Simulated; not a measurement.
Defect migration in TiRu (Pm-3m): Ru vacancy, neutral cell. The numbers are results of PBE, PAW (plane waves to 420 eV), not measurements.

Cell of 36 host sites held at the relaxed PBE lattice; a 2×2×3 k-point mesh shifted by half a step; Fermi-Dirac width 0.10 eV, spin-restricted; finite-size errors left in. Energies are static. Forms of the defect that were not tried may lie lower.

Barriers: single points on a 3×3×5 k-point mesh shifted by half a step at the bands' geometries (they differ from the bands' own by up to 0.28 eV, and are uncertain by about as much).

The step: one Ru atom jumps into the vacancy from a nearby Ru site. Atoms about the jump, Cartesian Å from the middle of the jump, before and after:

| atom | x0 | y0 | z0 | x1 | y1 | z1 |
|---|---|---|---|---|---|---|
| Ru1 | 0.00 | 1.54 | 0.00 | 0.00 | -1.54 | 0.00 |
| Ti2 | 1.52 | -0.02 | -1.52 | 1.52 | 0.02 | -1.52 |
| Ti3 | -1.52 | -0.02 | -1.52 | -1.52 | 0.02 | -1.52 |
| Ti4 | 1.52 | -0.02 | 1.52 | 1.52 | 0.02 | 1.52 |
| Ti5 | -1.52 | -0.02 | 1.52 | -1.52 | 0.02 | 1.52 |

Question: Predict the transition state.

Answer: 
```tsv
atom	x	y	z
Ru1	0.00	0.00	-0.01
Ti2	1.68	0.00	-1.63
Ti3	-1.69	0.00	-1.63
Ti4	1.67	0.00	1.62
Ti5	-1.67	0.00	1.62
```
It lies 3.82 eV above the start and 3.82 eV above the end. The saddle point's order was not checked, and it lies on a symmetry element of the cell, where a band can be held.
